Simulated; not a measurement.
An input (PBE (PAW, scalar-relativistic without spin-orbit coupling)):

Input:
```yaml
crystal:
  lattice:
    - [3.1757868884, 0, 0]
    - [0, 3.1757868884, 0]
    - [1.5878934442, -1.5878934442, 2.1795727843]
  atoms:
    - { symbol: Al, position: [0, 0, 0] }
    - { symbol: N, position: [0.75, 0.75, 0.5] }
basis: { ecutwfc: 420, ecutrho_ratio: 4, xc_grid: 2, fft_grid_basis: typed }
kpoints: { mp_grid: { grid: [13, 13, 13] } }
hamiltonian:
  xc: pbe
  dispersion: none
  pseudopotentials: { kind: paw }
scf: { occupations: { method: fermi_dirac, width: 0.05 } }
relax: { f_tol: 0.005, max_steps: 50, cell: { stress_tol: 0.01, fix: [a, b, gamma] } }
output: { forces: true, stress: true }
checkpoint: { write: state.ck, write_every: 1000 }
```

Q: Which symmetry and how many k-points will the program report, and about how many plane waves at Γ?

A: Space group I-4m2 (ITA 119) with 8 operations, k-points 196 of 2197, and 427 plane waves at Γ.

Q: And the final pressure?

A: -3.33 GPa (compression positive).

The cells carry an imposed strain or load. Whether these cells are dynamically stable was not tested. The cell was made from AlN in the zinc blende structure (space group F-43m, No. 216) by this change: biaxial strain +2.00 %, plane normal [001], relaxed out of plane. This is not the structure that AlN has at room temperature and ambient pressure.
